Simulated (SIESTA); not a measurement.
Worked example: self-consistent single point of SiS2 (Ibam, 6 atoms in the cell) in SIESTA.

Method of the run: GGA PBEsol, numerical atomic orbitals DZP, PseudoDojo PBEsol standard norm-conserving potentials (rewritten from UPF to PSML) run with SIESTA.

```xyz
6
Lattice="-2.9402 5.0224 2.8376 2.9402 -5.0224 2.8376 2.9402 5.0224 -2.8376" Properties=species:S:1:pos:R:3 pbc="T T T"
Si     0.0000     0.0000     4.2564
Si     0.0000     0.0000     1.4188
S      1.7557     3.8647     2.8376
S      1.1846     1.1577     0.0000
S      1.7557     6.1801     0.0000
S      1.1846    -1.1577     2.8376
```

Reference input (self-consistent single point, DFT, GGA PBE, numerical atomic orbitals DZP, PseudoDojo PBE standard norm-conserving potentials (rewritten from UPF to PSML)): XC.functional = GGA; XC.authors = PBE; potentials = PseudoDojo PBE standard; PAO.BasisSize = DZP; PAO.EnergyShift = 0.005 Ry; MeshCutoff = 400 Ry; kgrid.MonkhorstPack = 6 6 6; OccupationFunction = FD; ElectronicTemperature = 0.02 eV; MaxSCFIterations = 150; SCF.Mixer.Method = Pulay; SCF.Mixer.Weight = 0.1. This run's input differs from it in these lines:

```diff
@@ -1,2 +1,2 @@
-# files in the folder: Si.psml S.psml (PseudoDojo PBE standard)
+# files in the folder: Si.psml S.psml (PseudoDojo PBEsol standard)
 SystemName  SiS2
@@ -27,3 +27,3 @@
 XC.functional                GGA
-XC.authors                   PBE
+XC.authors                   PBEsol
 PAO.BasisSize                DZP
```

Log, with long lists cut:

```
        iscf     Eharris(eV)        E_KS(eV)     FreeEng(eV)     dDmax    Ef(eV) dHmax(eV)
   scf:    1    -1427.580275    -1431.246470    -1431.246470  1.627435 -5.852871  1.417955
   scf:    2    -1431.611272    -1431.437357    -1431.437357  0.012241 -3.425967  1.040832
   scf:    3    -1431.817640    -1431.683444    -1431.683444  0.031750 -4.610264  0.147400
   scf:    4    -1431.722007    -1431.706927    -1431.706927  0.006960 -4.563670  0.095783
   scf:    5    -1431.690416    -1431.699953    -1431.699953  0.005429 -4.551612  0.260590
   scf:    6    -1431.711267    -1431.708320    -1431.708320  0.015215 -4.585789  0.019081
   scf:    7    -1431.708320    -1431.708322    -1431.708322  0.000265 -4.586375  0.021874
   scf:    8    -1431.708387    -1431.708357    -1431.708357  0.000217 -4.585684  0.015013
   scf:    9    -1431.708403    -1431.708390    -1431.708390  0.000554 -4.583763  0.000407
   scf:   10    -1431.708390    -1431.708390    -1431.708390  0.000012 -4.583744  0.000118
SCF Convergence by DM+H criterion
max |DM_out - DM_in|         :     0.0000116403
max |H_out - H_in|      (eV) :     0.0001179945
SCF cycle converged after 10 iterations

Using DM_out to compute the final energy and forces

siesta: E_KS(eV) =            -1431.7084

siesta: E_KS - E_eggbox =     -1431.7084

siesta: Atomic forces (eV/Ang):
     1    0.000031   -0.000085    0.000091
     2   -0.000031    0.000085   -0.000091
     3    0.316448    0.302755   -0.000371
     4   -0.316448   -0.302755    0.000371
     5    0.316347   -0.302699   -0.000043
     6   -0.316347    0.302699    0.000043
   Tot    0.000000    0.000000    0.000000
   Max    0.316448
   Res    0.206425    sqrt( Sum f_i^2 / 3N )
   Max    0.316448    constrained

   [... lines left out ...]
siesta: FreeEng =     -1431.708390
siesta: Cell volume =        167.612512 Ang**3
siesta:         -26.51867148        -23.20232493  kBar
   [... lines left out ...]
   4  5.922   1.525   0.177   1.332   0.811   1.351   0.147   0.335   0.127
   [... 5 lines left out ...]

mulliken: Qtot =       32.000

Mulliken Atomic Populations:
Atom #   charge [q] valence [e]  Species
     1    -0.156934    4.156934  Si
     2    -0.156934    4.156934  Si
     3     0.078466    5.921534  S
     4     0.078466    5.921534  S
     5     0.078468    5.921532  S
     6     0.078468    5.921532  S
 Total     0.000000
```

The run converged in 10 iterations. Against the reference run the pressure goes from -1.35 to -2.65 GPa, the largest force goes from 0.285 to 0.438 eV/Å and the gap on the mesh goes from 2.818 to 2.772 eV.

The starting cell comes from a database of computed structures (which also holds hypothetical and non-ambient phases and stackings), without a prior relaxation at this level. Its lattice was rescaled by a random factor within 2.5 % of one. Values carry the incompleteness of an atom-centred basis. The Mulliken charges even have the wrong sign for the bond's polarity (Si negative, S positive, though S is the more electronegative): they depend on how the overlapping orbitals share the electrons, and aren't physical charges.

Cost on one core of a shared machine: roughly 60 s.
